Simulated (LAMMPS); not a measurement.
LAMMPS 22 Jul 2025, classical MD, Vashishta (SiC.vashishta): SiC, 10648 atoms.

```yaml
task: MD, nve
potential: Vashishta, SiC.vashishta
copies_of_the_repeat_unit: 11×11×11
shape (slab and sphere leave vacuum in the box): bulk
steps: 2000
timestep: 1 fs
thermo: 50
newton: on (default)
atom_modify sort (bins of 2 Å where set): 1000 (default)
comm_style: brick (default)
box: 48.0 × 48.0 × 48.0 Å
start: generated zinc blende lattice, warmed in an untimed run
```

All runs start from one configuration, warmed at this fixed volume for 1000 steps under a thermostat at 2000 K. The run at a skin of 2 Å has a mean temperature of 1980 K and a mean pressure of 11.7 GPa.

Each setting ran once; only counts and results are compared.

With neigh_modify every 1 delay 0 check yes, skins of 0.1, 0.3, 0.5, 1, 1.5, 2, 3 Å were run. Further schedules:
- skin 2 Å, every 20 delay 0 check no
- skin 2 Å, every 10 delay 0 check yes
- skin 0.3 Å, every 1 delay 10 check yes
- skin 1 Å, every 20 delay 0 check no
- skin 1 Å, every 1 delay 10 check yes
- skin 0.3 Å, every 100 delay 0 check no
- skin 0.3 Å, every 10 delay 0 check yes

With the check at every step no rebuild can come late, so those runs serve as the reference and their dangerous builds are left out (—). One of the further schedules is counted as too seldom if it shows a dangerous build (a rebuild at the first step the schedule allows, which may have come late), rebuilds less often than the check at every step does at that skin, or fails.

Q: Name the further schedules that count as too seldom by this rule.

A: With the check at every step the rebuilds are 1838 at 0.1 Å, 633 at 0.3 Å, 378 at 0.5 Å, 181 at 1 Å, 97 at 1.5 Å, 45 at 2 Å, 0 at 3 Å. Too seldom: skin 2 Å, every 10 delay 0 check yes; skin 0.3 Å, every 1 delay 10 check yes; skin 1 Å, every 20 delay 0 check no; skin 1 Å, every 1 delay 10 check yes; skin 0.3 Å, every 100 delay 0 check no; skin 0.3 Å, every 10 delay 0 check yes.

```csv
setting,rebuilds,dangerous builds,list entries an atom,change of the total energy (meV/atom)
"skin 0.1 Å, every 1 delay 0 check yes",1838,—,160,−0.0076
"skin 0.3 Å, every 1 delay 0 check yes",633,—,169,−0.0076
"skin 0.5 Å, every 1 delay 0 check yes",378,—,183,−0.0076
"skin 1 Å, every 1 delay 0 check yes",181,—,247,−0.0076
"skin 1.5 Å, every 1 delay 0 check yes",97,—,283,−0.0076
"skin 2 Å, every 1 delay 0 check yes",45,—,326,−0.0076
"skin 3 Å, every 1 delay 0 check yes",0,—,444,−0.0076
"skin 2 Å, every 20 delay 0 check no",100,not counted,326,−0.0076
"skin 2 Å, every 10 delay 0 check yes",41,0,326,−0.0076
"skin 0.3 Å, every 1 delay 10 check yes",200,200,169,+0.074
"skin 1 Å, every 20 delay 0 check no",100,not counted,247,−0.0077
"skin 1 Å, every 1 delay 10 check yes",181,44,247,−0.0076
"skin 0.3 Å, every 100 delay 0 check no",20,not counted,169,+0.89
"skin 0.3 Å, every 10 delay 0 check yes",200,200,169,+0.074
```

Where the energy changes as in the checked runs, any late rebuilds cost nothing that shows in this run. List entries are as LAMMPS prints them (Ave neighs/atom).
